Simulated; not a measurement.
```
CELL_PARAMETERS angstrom
      0.00000     5.51889     5.51889
      5.51846     0.00065     5.51824
      5.51846     5.51824     0.00065
ATOMIC_POSITIONS crystal
  Zn 0.99257 0.00743 0.00743
  Zn 0.99630 0.99670 0.49670
  Zn 0.99630 0.49670 0.99670
  Zn 0.99257 0.50743 0.50743
  Zn 0.50035 0.99965 0.99965
  Zn 0.51030 0.99670 0.49670
  Zn 0.51030 0.49670 0.99670
  Zn 0.50035 0.49965 0.49965
  S  0.12594 0.12495 0.12495
  Se 0.12561 0.12439 0.62439
  Se 0.12561 0.62439 0.12439
  S  0.12594 0.62495 0.62495
  S  0.62416 0.12495 0.12495
  S  0.62476 0.12524 0.62524
  S  0.62476 0.62524 0.12524
  S  0.62416 0.62495 0.62495
```

The mixing enthalpy is taken against the end members in the zinc blende type, relaxed in the same cell and mesh.

Levels used, each named beside its values: PBE (plane waves to 420 eV, PAW); HSE06 (plane waves to 420 eV, PAW). Geometries and values that name no level are of the first. Spin–orbit coupling is left out; PBE gaps are too small against experiment. Its k-point mesh 4×4×4, Fermi–Dirac width 0.01 eV. HSE06 ran on meshes of its own (3×3×3); its edges and gaps are taken over the mesh and over extra points off it, mostly where PBE has its edges.

**Question.** Give the composition and order of this alloy cell, and its volume, bond lengths, mixing enthalpy and gap.

**Answer.** A 16-atom cell of Zn(S,Se) started in the zinc blende structure, site fractions S 0.750, Se 0.250, short-range order -0.11 in the first shell of the mixed sites (0 is random, a negative value favours unlike neighbours), space group Amm2 at the end, an ordered arrangement that its symmetry holds.
volume per atom: 21.01 Å³
S–Zn bonds: 2.371 Å on average, from 2.349 to 2.386 (24)
Se–Zn bonds: 2.447 Å on average, from 2.442 to 2.451 (8)
mixing enthalpy per site of the mixed sublattice: 18 meV
departure of the mean lattice parameter from Vegard's line: under 0.15 %, inside the noise of the relaxations
PBE gap over the mesh and listed points off it: 1.61 eV
HSE06 gap (3×3×3 mesh): 2.75 eV
gap bowing from this cell (PBE): 1.0 eV
gap bowing from this cell (HSE06): 1.2 eV
